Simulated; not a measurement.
```
CELL_PARAMETERS angstrom
      4.74817     0.00000     0.00000
     -2.37409     4.11204     0.00000
      0.00000     0.00000    10.40517
ATOMIC_POSITIONS crystal
  Hg 0.31800 0.31800 0.00000
  Hg 0.68200 0.00000 0.33333
  Hg 0.00000 0.68200 0.66667
  Te 0.48865 0.48865 0.50000
  Te 0.51135 0.00000 0.83333
  Te 0.00000 0.51135 0.16667
```

No spin polarisation.

0.609 holes added to each cell, a density of 3.0×10^21 cm⁻³, with a uniform compensating background at fixed cell and a 300 K Fermi–Dirac width.

Calculations: PBE, no SOC, earlier PAW set. Γ-centred 11×11×5 mesh, Fermi–Dirac width 0.0259 eV.

**Question.** Predict the gap character and Fermi level from band edge.

**Answer.** The gap character is indirect, A → Γ and the Fermi level relative to the doped band's edge (positive inside the band; to 0.05 eV) is +0.40 eV.

Carriers are added with a uniform compensating background; total energy and stress of such cells depend on the potential's zero and are not compared; many-body gap narrowing is missing at this level. Spin-orbit coupling, missing from the scalar runs, can matter with Hg and Te. Stability against distortions was not tested. The cell was made from HgTe (space group P3_121, No. 152; a cell from a computed database, its experimental status unchecked; made of chains) by this change: holes 3.0×10^21 cm⁻³. No dispersion term is included, though the crystal is made of layers, chains or molecules, so its spacings can come out too wide. This is not the structure that HgTe has at room temperature and ambient pressure.
